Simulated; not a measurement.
# Si on monolayer 1H WS2, one in a 3x3 cell, started at the site 'over W at depth 1.6 Å'

Host crystal: monolayer 1H WS2, with a band gap (PBE, scalar-relativistic without spin-orbit coupling).

Level of theory: PBE (plane waves to 420 eV, PAW).

Set-up: 28 atoms; mesh 2x2x1; 0.01 eV smearing; dipole correction on; 1 atoms held, the rest relaxed; held to the part of the start's symmetry that mesh and held atoms allow; spin-polarised, no spin-orbit, no U, no dispersion correction. The starting moment vanished. At the end it is bonded to 2 S. In PBE this state lies 0.16 eV over the lowest of the starts that converged ('top S').

```json
{
  "adsorption_energy_against_an_atom_of_silicon": "3.58 eV",
  "change_of_the_step_from_the_bottom_to_the_top_vacuum_level_against_the_clean_slab": "-0.16 eV",
  "energy_released_by_relaxation": "0.75 eV",
  "height of the binding atom over the mean of the host atoms within 0.3 Å of the top one": "1.715 Å",
  "magnetic_moment_of_the_cell": "0.00 μB",
  "nearest_host_atoms_of_the_binding_atom": "S at 2.29 Å, S at 2.29 Å, S at 3.23 Å",
  "largest_move_of_a_host_atom": "0.09 Å",
  "note": "in the relaxation the adsorbate left its starting site by 0.9 Å",
  "cost": "about 26 core-minutes (a rough figure)"
}
```

A negative adsorption energy means that the adsorbate is more stable on the surface than in its reference.
